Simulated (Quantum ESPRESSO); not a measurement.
Quick settings and what they miss: Ti₃Si (Fm-3m, 4 atoms in the cell)

Self-consistent single point.

```xyz
4
Lattice="0.0000 3.2082 3.2082 3.2082 0.0000 3.2082 3.2082 3.2082 0.0000" Properties=species:S:1:pos:R:3 pbc="T T T"
Ti     4.8123     4.8123     4.8123
Ti     1.6041     1.6041     1.6041
Ti     0.0000     0.0000     0.0000
Si     3.2082     3.2082     3.2082
```
Moments meant for the start (each program seeds them in its own way; μB, in the order of the atoms Ti Ti Ti Si): 0.0 0.0 1.0 0.0.

Computed with PBEsol, GBRV 1.5 ultrasoft (PBESOL) pseudopotentials (plane waves; Quantum ESPRESSO).

Base settings: ecutwfc = 50 Ry; ecutrho = 400 Ry; occupations = smearing; smearing = marzari-vanderbilt; degauss = 0.0073499 Ry; nspin = 2; K_POINTS = automatic 9 9 9 0 0 0; conv_thr = 1e-10 Ry; mixing_beta = 0.3.

Tight run (finer mesh or higher cutoff; not a proven limit): ecutwfc: 50 Ry → 70 Ry; ecutrho: 400 Ry → 560 Ry; conv_thr: 1e-10 Ry → 7.3e-11 Ry; K_POINTS: automatic 9 9 9 0 0 0 → automatic 13 13 13 0 0 0. It gave Fermi level (on the code's own zero) 12.70 eV; pressure -11.20 GPa; size of the cell's spin moment 1.60 μB; site moments (μB, in the program's spheres or projections) Ti 0.20, Ti 0.20, Ti 0.85, Si -0.03.

Quick runs, as changes from the base:
- A: the base itself
- B: ecutwfc: 50 Ry → 25 Ry; ecutrho: 400 Ry → 200 Ry; pseudopotentials: {Ti1: ti_pbesol_v1.4.uspp.F.UPF, Ti2: ti_pbesol_v1.4.uspp.F.UPF, Si: si_pbesol_v1.uspp.F.UPF} → {Ti1: ti_lda_v1.4.uspp.F.UPF, Ti2: ti_lda_v1.4.uspp.F.UPF, Si: si_lda_v1.uspp.F.UPF}; K_POINTS: automatic 9 9 9 0 0 0 → automatic 2 2 2 1 1 1 [LDA (PZ)]

† marks runs with another functional, U, potentials or spin treatment: their distance from the tight run is not a convergence error alone.

The count of work is k-points × plane waves × bands × iterations; it is no time. Core times come from one kind of shared machine and are given to one figure; runs under 30 s give none.

The starting cell comes from a database of computed structures (which also holds hypothetical and non-ambient phases and stackings), without a prior relaxation at this level. Its lattice was rescaled by a random factor within 2.5 % of one. The start put a moment on one Ti only, and the three Ti moments came out parallel; antiparallel orders among them were not tried. In the base run, with a pressure of about -11 GPa the cell is away from its equilibrium volume at this level.

| run | pressure less tight (GPa) | size of the net moment less tight (μB/atom) | count of work / tight | core time / tight (rough) |
|---|---|---|---|---|
| A | 0.06 | -0.01 | 0.27 | 0.2 |
| B† | -11.44 | 0.06 | 0.0085 | 0.04 |

Left out of this page: 4 runs of the series outside the window shown, repeating another row's setting, or not comparable.
